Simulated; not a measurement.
The starting structures come from a database of crystals and need not be the phases stable at ambient conditions.

Data:

```xyz
10
Lattice="4.0936 0.0000 0.0000 0.0000 4.0936 0.0000 0.0000 0.0000 9.2013" Properties=species:S:1:pos:R:3 pbc="T T T"
K      2.0468     2.0468     2.3003
Cr     0.0000     0.0000     0.0000
F      0.0000     0.0000     2.3003
F      0.0000     2.0468     0.0000
F      2.0468     0.0000     0.0000
K      2.0468     2.0468     6.9010
Cr     0.0000     0.0000     4.6006
F      0.0000     0.0000     6.9010
F      0.0000     2.0468     4.6006
F      2.0468     0.0000     4.6006
```

Space group of this cell: P4/mmm. The cell is taken as given; by PBEsol+U its mean pressure is -3.2 GPa.

Signs of the converged moments (0: under 0.4 μB), in the order of the atoms: 0 − 0 0 0 0 + 0 0 0.

Imposed collinear antiferromagnetic (compensated) reference state. Couplings at constrained moments on a 6×6×4 mesh, U_eff Cr 3.70 eV. Fermi-Dirac width 0.05 eV. Tables hold the largest couplings alone.

Convention: E = −Σ J_ij e_i·e_j over ordered pairs i ≠ j of unit vectors, so each pair counts twice and J > 0 favours parallel moments.

Question: State the site moments and the largest exchange couplings according to PBEsol+U run with an electronic-structure code.

Answer: Moments (μB, in spheres of 0.41 times each site's shortest bond): Cr2 -3.16, Cr7 3.16.

```
site  partner  distance (Å)  neighbours  J (meV)
----  -------  ------------  ----------  -------
Cr2       Cr2          4.09           4    -0.07
Cr7       Cr7          4.09           4    -0.07
Cr2       Cr7          4.60           2    -1.94
```
